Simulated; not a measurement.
A run: ZnSiP2 with a change (uniaxial strain ε_zz = +2.25 %); PBEsol, scalar-relativistic without spin-orbit coupling.

Input:

Input:
```yaml
crystal:
  lattice:
    - [-2.6765378164, 2.6765378164, 5.3400954335]
    - [2.6765378164, -2.6765378164, 5.3400954335]
    - [2.6765378164, 2.6765378164, -5.3400954335]
  atoms:
    - { symbol: Zn, position: [0, 0, 0] }
    - { symbol: Zn, position: [0.75, 0.25, 0.5] }
    - { symbol: Si, position: [0.5, 0.5, 0] }
    - { symbol: Si, position: [0.25, 0.75, 0.5] }
    - { symbol: P, position: [0.875, 0.8604466043, 0.4854466043] }
    - { symbol: P, position: [0.1395533957, 0.625, 0.0145533957] }
    - { symbol: P, position: [0.375, 0.3895533957, 0.5145533957] }
    - { symbol: P, position: [0.6104466043, 0.125, 0.9854466043] }
basis: { ecutwfc: 420, ecutrho_ratio: 4, xc_grid: 2, fft_grid_basis: typed }
kpoints: { mp_grid: { grid: [9, 9, 9] } }
hamiltonian:
  xc: pbesol
  dispersion: none
  pseudopotentials: { kind: paw }
scf: { occupations: { method: fermi_dirac, width: 0.05 }, convergence: { dr2_threshold: 0.0000000008 } }
relax: { f_tol: 0.005, max_steps: 50 }
output: { forces: true, stress: true }
checkpoint: { write: state.ck, write_every: 1000 }
```

Output (explanatory and most iteration lines left out):

```
Relaxation: its limit of steps is 50 (relax.max_steps)
Pseudopotential: Zn, paw, valence charge 12
Pseudopotential: Si, paw, valence charge 4
Pseudopotential: P, paw, valence charge 5
Crystal: 8 atoms, lattice volume = 153.023 Å³
Basis set: ecut = 420 eV, 2961 PW (Γ), exchange–correlation on 90×90×90 points (8 copies of the dense FFT grid, shifted against one another)
Bands: 34, of which v1, the nominal top of the filled ones, is band 26 counted from 1 (25 counted from 0)
Symmetry: 8 space group operations
Space group: I-42d (ITA 122), of the structure as read, at distance tolerance 5.3e-5 Å
k-points: 75 of 729 (time reversal used)
Functional: x = pbesol(κ = 0.804, μ = 0.12345679012345678), c = pbesol(β = 0.046)
SCF iter   1: F=—  HF=-10767.490995 eV  |F-HF|=—  |Δ(HF+E_count)|=         —  Δρ=4.06e-3  dr2=2.78e-2  ethr=1.77e-3  ⟨swp⟩=9.7  Hψ=14911  notcnv=0  defer=3
SCF iter   2: F=—  HF=-10767.482403 eV  |F-HF|=—  |Δ(HF+E_count)|=   8.59e-3  Δρ=1.67e-3  dr2=6.98e-3  ethr=5.35e-5  ⟨swp⟩=2.0  Hψ=4968  notcnv=0  defer=136
SCF 1 converged in 9 iterations: F = -10767.480641 eV  dr2 = 9.77e-11
relax step   1: F+E_penalty+E_count = -10767.48064147 eV  Δ(F+E_penalty+E_count) = +0.000e0 eV  max|allowed force component| = 1.113e-2 eV/Å  Δτ_max = 0.0000 Å  (9 SCF iters, accepted)
Crystal: 8 atoms, lattice volume = 153.023 Å³
SCF iter   1: F=—  HF=-10767.480661 eV  |F-HF|=—  |Δ(HF+E_count)|=         —  Δρ=4.10e-5  dr2=2.44e-6  ethr=4.45e-9  ⟨swp⟩=3.0  Hψ=9180  notcnv=0  defer=167
SCF iter   2: F=—  HF=-10767.480659 eV  |F-HF|=—  |Δ(HF+E_count)|=   1.64e-6  Δρ=1.94e-5  dr2=5.77e-7  ethr=4.45e-9  ⟨swp⟩=2.3  Hψ=4007  notcnv=0  defer=167
SCF 2 converged in 5 iterations: F = -10767.480659 eV  dr2 = 1.90e-10
relax step   2: F+E_penalty+E_count = -10767.48065910 eV  Δ(F+E_penalty+E_count) = -1.764e-5 eV  max|allowed force component| = 4.416e-3 eV/Å  Δτ_max = 0.0006 Å  (5 SCF iters, accepted)
SCF converged after 5 iterations
Free energy (F): -10767.480659 eV
Internal energy: -10767.480659 eV  (E = F + TS)
E sigma→0 (E₀):  -10767.480659 eV
Entropy (-TS):   -0.000000 eV (-0.000 meV/atom)
Fermi energy:    7.253487 eV
--- Forces (eV/Å), atoms counted from 1 ---
  atom   1  Zn     0.00000000     0.00000000     0.00000000
  atom   2  Zn    -0.00000000    -0.00000000     0.00000000
  atom   3  Si    -0.00000000     0.00000000    -0.00000000
  atom   4  Si    -0.00000000     0.00000000    -0.00000000
  atom   5  P     -0.00441565     0.00000000     0.00000000
  atom   6  P      0.00000000     0.00441565    -0.00000000
  atom   7  P      0.00441565     0.00000000     0.00000000
  atom   8  P      0.00000000    -0.00441565     0.00000000
--- Stress (GPa, compression-positive) ---
       -1.417926       0.000000       0.000000
        0.000000      -1.417926      -0.000000
        0.000000      -0.000000      -3.126934
  P = ⅓ Tr σ = -1.9876 GPa (-19.876 kbar)
--- Relaxed structure (2 steps of the walk, 2 accepted, 0 SCFs on fresh bases) ---
  atoms:
    - { symbol: Zn, position: [-2.5317271949285357e-21, 2.5317271949284875e-21, -4.965288137873342e-35] }
    - { symbol: Zn, position: [0.75, 0.24999999999999992, 0.49999999999999994] }
    - { symbol: Si, position: [0.4999999999999999, 0.4999999999999999, -4.513898307157584e-36] }
    - { symbol: Si, position: [0.24999999999999992, 0.75, 0.49999999999999994] }
    - { symbol: P, position: [0.8749999999999999, 0.8603406841256478, 0.4853406841256479] }
    - { symbol: P, position: [0.13965931587435199, 0.6249999999999999, 0.014659315874352014] }
    - { symbol: P, position: [0.37499999999999994, 0.389659315874352, 0.514659315874352] }
    - { symbol: P, position: [0.6103406841256479, 0.12499999999999994, 0.9853406841256478] }
```

Stability against distortions was not tested. The cell was made from ZnSiP₂ in the chalcopyrite structure (space group I-42d, No. 122) by this change: uniaxial strain ε_zz = +2.25 %.
